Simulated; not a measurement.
```xyz
30
Lattice="4.2535 0.0000 0.0000 -2.1267 3.6836 0.0000 0.0000 0.0000 51.5725" Properties=species:S:1:pos:R:3 pbc="T T T"
Mg     0.0000     0.0000    -0.0126
Se     0.0000     0.0000     2.5858
Mg     0.0000     4.9115     3.4204
Se     0.0000     4.9115     6.0241
Mg     0.0000     2.4558     6.8726
Se     0.0000     2.4558     9.4702
Mg     0.0000     4.9115    10.3070
Se     0.0000     4.9115    12.9055
Mg     0.0000     2.4558    13.7426
Se     0.0000     2.4558    16.3410
Mg     0.0000     4.9115    17.1782
Se     0.0000     4.9115    19.7766
Mg     0.0000     2.4558    20.6112
Se     0.0000     2.4558    23.2149
Mg     0.0000     0.0000    24.0634
Se     0.0000     0.0000    26.6610
Mg     0.0000     2.4558    27.4978
Se     0.0000     2.4558    30.0963
Mg     0.0000     0.0000    30.9334
Se     0.0000     0.0000    33.5318
Mg     0.0000     2.4558    34.3691
Se     0.0000     2.4558    36.9674
Mg     0.0000     0.0000    37.8020
Se     0.0000     0.0000    40.4058
Mg     0.0000     4.9115    41.2543
Se     0.0000     4.9115    43.8519
Mg     0.0000     0.0000    44.6886
Se     0.0000     0.0000    47.2871
Mg     0.0000     4.9115    48.1242
Se     0.0000     4.9115    50.7227
```

These are PBE (plane waves to 420 eV, PAW) values and carry that method's errors. Spin–orbit coupling is left out; PBE gaps are too small against experiment. Its k-point mesh 9×9×1, Fermi–Dirac width 0.01 eV.

Task: Which polytype is this, and how does it compare with the cubic zinc-blende form (3C, not the rock-salt phase that bulk MgSe usually takes)?

Result: MgSe 15R (hchhh), stacking ACBCBCBABABACAC, hexagonality 80 %, space group R3m (a stacking that need not occur in nature); -4.1 meV/atom against 3C, layer spacing over a = 0.8083 (ideal 0.8165).
